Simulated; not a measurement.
**Si on the 1x1 (110) surface of 3C silicon carbide (cut with top plane C + Si), one in a 2x2 cell, started at the site 'over C at depth 1.5 Å'**

Host crystal: 3C silicon carbide, with a band gap (PBE, scalar-relativistic without spin-orbit coupling).

These are PBE (plane waves to 420 eV, PAW) values and carry that method's errors.

Set-up: 49 atoms, 7.7 Å thick at the start under the adsorbate (thin: gaps and levels are the slab's own); mesh 3x3x1; 0.01 eV smearing; dipole correction on; 24 atoms held, the rest relaxed; symmetry of the start imposed; spin-polarised, ending with about 0.4 μB a cell, a value that depends on the mesh; orders that need a larger cell were not tried, no spin-orbit, no U, no dispersion correction. The slab shows no gap over 0.04 eV on its mesh. At the end it is bonded to 2 C + Si. In PBE it is, or lies within 0.03 eV of, the lowest of the starts that converged.

| Item | Value |
|---|---|
| adsorption energy against bulk silicon, per atom (not a free atom) | 0.27 eV |
| work function of the top face | 4.82 eV |
| change of the step from the bottom to the top vacuum level, against the clean slab | -0.32 eV |
| energy released by relaxation | 2.20 eV |
| height of the binding atom over the mean of the host atoms within 0.3 Å of the top one | 1.286 Å |
| nearest host atoms of the binding atom | C at 2.14 Å, C at 2.14 Å, Si at 2.54 Å |
| largest move of a host atom | 0.34 Å |
| note | in the relaxation the adsorbate left its starting site by 1.1 Å |
| cost | roughly 27 core-minutes |

A negative adsorption energy means that the adsorbate is more stable on the surface than in its reference.
